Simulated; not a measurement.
LaAlO₃ under load (space group P4/mmm: the cubic perovskite without octahedral tilts, strained; the room-temperature phase is tilted and rhombohedral), PBEsol with spin-orbit coupling, rigid bands. Condition of this run: biaxial stress xx = yy = 1 GPa (compression positive) (the target of the relaxation). Band gap 3.40 eV, N_c = 1.16e19 cm⁻³ and N_v = 2.79e20 cm⁻³ at 300 K, conductivity masses along z (a = (3.76, 0.00, 0.00) Å; b = (0.00, 3.76, 0.00) Å; c = (0.00, 0.00, 3.78) Å) of 0.487 mₑ (electrons) and 3.05 mₑ (holes). Take k_BT = 0.02585 eV.

**Question.** What thermal injection velocity √(2k_BT/πm) limits a ballistic channel along the direction named?

**Answer.** 7.71e6 cm/s for electrons and 3.08e6 cm/s for holes, a ratio of √(m_h/m_e) = 2.50, for dilute carriers.

**Question.** Find the intrinsic carrier density and the intrinsic Fermi level.

**Answer.** n_i = √(N_c N_v) exp(−E_g/2k_BT) = 5.69e19 × exp(−65.76) = 1.6e-9 cm⁻³. The level lies (k_BT/2) ln(N_v/N_c) = 41 meV from mid-gap (positive towards the conduction band). Each 0.1 eV added to the gap lowers n_i by a factor of 6.9.

**Question.** A film of it is 2 nm thick, with its normal along the direction named. Estimate the confinement energies in an infinite well.

**Answer.** ħ²π²/(2m t²) = 0.376 eV·nm²/(m/mₑ × t²) gives 193 meV for electrons and 30.8 meV for holes, so the gap would widen to about 3.62 eV. Finite barriers and nonparabolic bands lower this, and with several valleys or bands the heaviest mass along the normal sets the lowest level, not this average.

Rigid bands with the computed gap, which PBEsol makes too small, so the real intrinsic density is lower by many orders of magnitude; masses take one relaxation time for all states.
